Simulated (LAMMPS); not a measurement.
One dislocation with several potentials (all at a cylinder radius of 70 Å): a straight 1/2<110> screw dislocation in SiC (zinc blende), in a cylinder whose rim holds the anisotropic elastic field, started compact, atoms shaken at the start, in the glide set.

The levels:
- MEAM SiC.meam: classical force field (static), pair style meam, file SiC.meam (LAMMPS)
- SiC.edip: classical force field (static), pair style edip/multi, file SiC.edip (LAMMPS)
- SiC.vashishta: classical force field (static), pair style vashishta, file SiC.vashishta (LAMMPS); P. Vashishta, R. K. Kalia, A. Nakano, and J. P. Rino. J. Appl. Phys. 101, 103515 (2007).

```tsv
potential	K	core energy	critical stress
SiC.edip	148 GPa	0.71 eV/Å	-
MEAM SiC.meam	176 GPa	1.16 eV/Å	between 17600 and 19700 MPa
SiC.vashishta	130 GPa	0.82 eV/Å	between 5680 and 6360 MPa
```

Caution: a held rim pushes back on a moving core: stresses under about 20 MPa are upper bounds.

Caution (2 of the 3 rows): potentials that reach first neighbours alone give the stacking fault next to no energy, so partial spacings and core energies hang on the start.

Caution: the species at the cores follow from the construction and aren't recorded.

Caution: a line period of one Burgers vector keeps the cores from the reconstructions that double the period.
